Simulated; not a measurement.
**MgF2: response to strain**

The parent structure is MgF2 in the rutile structure (space group P4_2/mnm, No. 136).

```xyz
6
Lattice="4.6220 0.0000 0.0000 0.0000 4.6220 0.0000 0.0000 0.0000 3.0462" Properties=species:S:1:pos:R:3 pbc="T T T"
Mg     0.0000     0.0000     0.0000
Mg     2.3110     2.3110     1.5231
F      1.4002     1.4002     0.0000
F      3.7112     0.9108     1.5231
F      0.9108     3.7112     1.5231
F      3.2217     3.2217     0.0000
```

Cartesian axes are those of the cell as printed.

Strains are applied to the cell and any free atomic positions relax; under biaxial strain the out-of-plane vector relaxes too; under stress the whole cell relaxes.

All numbers come from r2SCAN, PAW, 500 eV (no spin-orbit coupling).

Notes on the quantities. pressure: mean of the normal stresses, compression positive; energy relative to the base: free energy F.

```tsv
variant	band gap	pressure	energy relative to the base
base	8.07 eV	0.0 kbar	0 meV/atom
biaxial strain −0.51 %, plane normal [001], relaxed out of plane	8.11 eV	6.9 kbar	–
isotropic strain −5.62 %	(withheld)	266.4 kbar	+123 meV/atom
isotropic strain −3.51 %	8.87 eV	142.5 kbar	(withheld)
uniaxial strain ε_zz = +2.60 %	(withheld)	-27.4 kbar	+4.5 meV/atom
uniaxial strain ε_zz = +3.00 %	7.82 eV	-31.3 kbar	+6.0 meV/atom
uniaxial stress, 5 GPa compression along x	8.21 eV	–	+12 meV/atom
uniaxial stress, 0.5 GPa compression along z	8.09 eV	–	0.0 meV/atom
tensor shear ε_yz = +0.47 %	8.07 eV	0.0 kbar	+0.2 meV/atom
```

Task: Some entries are withheld; estimate them.

Result: 
- isotropic strain −5.62 %, band gap: 9.40 eV
- isotropic strain −3.51 %, energy relative to the base: +45 meV/atom
- uniaxial strain ε_zz = +2.60 %, band gap: 7.85 eV

Beyond what the load breaks, stability against distortions was not tested.
